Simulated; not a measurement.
Starting structure for a constructed model of the (111)B surface of zinc-blende GaSb, Sb-terminated, 2x2 Sb adatom at H3 (bottom of the slab: 3 H on 4 bottom sites).

```
CELL_PARAMETERS angstrom
      8.78596     0.00000     0.00000
     -4.39298     7.60887     0.00000
      0.00000     0.00000    31.00000
ATOMIC_POSITIONS crystal
  Ga 0.33333 0.16667 0.31562
  Ga 0.83333 0.16667 0.31562
  Ga 0.33333 0.66667 0.31562
  Ga 0.83333 0.66667 0.31562
  Sb 0.16667 0.33333 0.34454
  Sb 0.66667 0.33333 0.34454
  Sb 0.16667 0.83333 0.34454
  Sb 0.66667 0.83333 0.34454
  Ga 0.16667 0.33333 0.43132
  Ga 0.66667 0.33333 0.43132
  Ga 0.16667 0.83333 0.43132
  Ga 0.66667 0.83333 0.43132
  Sb 0.00000 0.00000 0.46025
  Sb 0.50000 0.00000 0.46025
  Sb 0.00000 0.50000 0.46025
  Sb 0.50000 0.50000 0.46025
  Ga 0.00000 0.00000 0.54703
  Ga 0.50000 0.00000 0.54703
  Ga 0.00000 0.50000 0.54703
  Ga 0.50000 0.50000 0.54703
  Sb 0.33333 0.16667 0.57595
  Sb 0.83333 0.16667 0.57595
  Sb 0.33333 0.66667 0.57595
  Sb 0.83333 0.66667 0.57595
  Ga 0.33333 0.16667 0.66273
  Ga 0.83333 0.16667 0.66273
  Ga 0.33333 0.66667 0.66273
  Ga 0.83333 0.66667 0.66273
  Sb 0.16667 0.33333 0.69166
  Sb 0.66667 0.33333 0.69166
  Sb 0.16667 0.83333 0.69166
  Sb 0.66667 0.83333 0.69166
  H  0.33333 0.16667 0.26433
  H  0.83333 0.16667 0.26433
  H  0.33333 0.66667 0.26433
  Sb 0.00000 0.50000 0.73567
```

All values below come from PBE (plane waves to 420 eV, PAW).

Slab: 36 atoms, 14.6 Å thick at the start with caps and adatoms; k 3x3x1, smearing 0.025 eV, dipole-corrected; 8 atoms held, the rest relaxed; held to the start's symmetry, so lower structures may exist; no spin (no spin-polarised run to compare, though such a face may carry moments), no spin-orbit, no U. Held atoms (counted from 1): 9, 10, 11, 12, 13, 14, 15, 16.

**Question.** Which atoms move most when this structure relaxes, how far, and what energy is gained?

**Answer.** the energy falls by 1.45 eV. It is one candidate, not shown to be the stable structure of the face. Moves over a fifth of the largest (Å, atoms counted from 1):

| atom | Δx | Δy | Δz |
|---|---|---|---|
| Ga25 | 0.00 | 0.00 | 0.71 |
| Ga4 | 0.01 | -0.01 | 0.55 |
| Sb36 | 0.00 | 0.00 | 0.52 |
| Sb21 | 0.00 | 0.00 | 0.31 |
| Sb29 | -0.24 | 0.14 | -0.02 |
| Sb30 | 0.24 | 0.14 | -0.02 |
| Sb31 | 0.00 | -0.28 | -0.02 |
| Sb32 | -0.01 | 0.00 | 0.28 |
| Ga26 | 0.00 | -0.19 | -0.14 |
| Ga27 | 0.17 | 0.10 | -0.14 |
| Ga28 | -0.17 | 0.10 | -0.13 |

Path of the relaxation:

```csv
step,E − E_final (eV)
1,1.447
2,0.893
3,0.459
4,0.151
5,0.071
6,0.014
8,0.000
```
